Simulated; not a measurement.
MgTe (model structure, started from the h-BN type, P6₃/mmc, No. 194, 4 atoms in the cell)

Method: PBEsol (plane waves, PAW).

Numerical settings: plane-wave cutoff 500 eV, 12×12×4 k mesh (along the axes of the cell as run), Fermi–Dirac smearing 0.05 eV, scalar-relativistic PAW data made under PBE.

Cell (relaxed at this level):

```cif
data_Mg2Te2
_chemical_formula_sum 'Mg2 Te2'
_space_group_name_H-M_alt 'P63/mmc'
_space_group_IT_number 194
_space_group_name_Hall '-P 6c 2c'
_cell_length_a 4.86012
_cell_length_b 4.86012
_cell_length_c 6.11927
_cell_angle_alpha 90.000
_cell_angle_beta 90.000
_cell_angle_gamma 120.000
loop_
_atom_site_label
_atom_site_type_symbol
_atom_site_symmetry_multiplicity
_atom_site_Wyckoff_symbol
_atom_site_fract_x
_atom_site_fract_y
_atom_site_fract_z
_atom_site_occupancy
Mg1 Mg 2 c 0.33333 0.66667 0.25000 1
Te1 Te 2 d 0.66667 0.33333 0.25000 1
```

```
Item                           Result
--------  ---------------------------
band gap  0.64 eV (on the SCF k mesh)
```

Note: the relaxation could raise the start's symmetry but not lower it, so the cell can be a saddle point.

Spin–orbit coupling is not included; with these elements it can move the gap by several tenths of an eV or more.

A model structure was made by putting elements into a prototype or built by hand; it is no filed structure, need not be a known phase, and can be a saddle point held by its symmetry.

The program is a code for electronic structure.
